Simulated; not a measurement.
We consider HgBr (I4/mmm, No. 139), described by LDA (PAW).

Settings: plane-wave cutoff 500 eV, 12×12×12 k mesh, gaussian smearing 0.02 eV, scalar-relativistic PAW data made under PBE.

Computed at the level's own relaxed cell.

**Question.** Predict the equilibrium volume per atom, lattice parameter a, c axis length and band gap.

**Answer.** 
equilibrium volume per atom: 27.57 Å³/atom
lattice parameter a: 4.462 Å
c axis length: 11.079 Å
band gap: 1.49 eV (on the SCF k mesh)

Note: the volume lies 8 % below that of the published cell.

Spin–orbit coupling is not included; with these elements it can move the gap by several tenths of an eV or more.
